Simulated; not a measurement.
DFT, PBEsol, plane waves, the program's default PAW files: PbI2 (from the phase in space group 156, mp-567199) (I10Pb5), 15 atoms. Basis and mesh were picked for this test and aren't claimed converged.

```
Item                                                        Value
------------------------------  ---------------------------------
cell                            4.63, 4.63, 36.67 Å; 90, 90, 120°
task                                                 single point
k mesh                                                      6×6×1
hamiltonian.xc                                             pbesol
kind of files                                                 paw
scf.occupations.method                                fermi_dirac
scf.occupations.width                                     0.05 eV
output.forces                                                true
binding of workers (--pin)                                    off
k-point pools (--kpoint-pools)                                  1
memory maximum (--max-ram)                                   8GiB
accuracy                                         medium (default)
basis.precision                                    auto (default)
basis.xc_grid                                         2 (default)
scf.mixing.algorithm                               auto (default)
scf.mixing.preconditioner                          auto (default)
scf.convergence.dr2_threshold               6.80154e-07 (default)
scf.lower_state_search                            light (default)
k-points after symmetry                                         7
bands at the start                                            135
electrons                                                     240
plane waves at Γ                                            13377
cutoff (eV)                                                   420
FFT grid                                                32×32×250
symmetry operations                                             6
```

One run each.

All on 4 threads. Base settings, kept where nothing else is said: scf.eigensolver.kind = auto (default), scf.eigensolver.mixed_precision = false (default), scf.eigensolver.cushion = auto (default), scf.eigensolver.full_accuracy = false (default), scf.algorithm = auto (default) (scf.eigensolver.max_subspace_factor, scf.eigensolver.real_solve not set). The settings tried:
- scf.eigensolver.full_accuracy = true
- scf.algorithm = direct_min
- scf.eigensolver.kind = davidson, scf.eigensolver.max_subspace_factor = 6
- scf.eigensolver.kind = davidson, scf.eigensolver.cushion = true
- scf.eigensolver.kind = davidson, scf.eigensolver.mixed_precision = true
- scf.algorithm = density_mixing
- the base settings
- scf.eigensolver.kind = davidson, scf.eigensolver.max_subspace_factor = 2
- scf.eigensolver.real_solve = false
- scf.eigensolver.kind = davidson
- scf.eigensolver.mixed_precision = true

Problem. Which settings need the fewest applications of H to a band, which the most, and do any fail to converge?

Solution. Fewest applications of H to a band, with those close behind: scf.eigensolver.real_solve = false (15752); the base settings (15791); scf.algorithm = density_mixing (15791). Most among those that reach the base run's result: scf.algorithm = direct_min (66660). All converged.

```tsv
setting	applications of H to a band	SCF iterations (all cycles of the run, searches included)	end
scf.eigensolver.real_solve = false	15752	8	converged
the base settings	15791	8	converged
scf.algorithm = density_mixing	15791	8	converged
scf.eigensolver.kind = davidson, scf.eigensolver.mixed_precision = true	23227	8	converged
scf.eigensolver.mixed_precision = true	23227	8	converged
scf.eigensolver.kind = davidson	23269	8	converged
scf.eigensolver.kind = davidson, scf.eigensolver.max_subspace_factor = 6	23269	8	converged
scf.eigensolver.kind = davidson, scf.eigensolver.cushion = true	24634	8	converged
scf.eigensolver.kind = davidson, scf.eigensolver.max_subspace_factor = 2	29886	10	converged
scf.eigensolver.full_accuracy = true	36785	7	converged
scf.algorithm = direct_min	66660	7	converged
```

An iteration's cost differs between solvers, so these counts don't give the time.

Keys are those of the program.
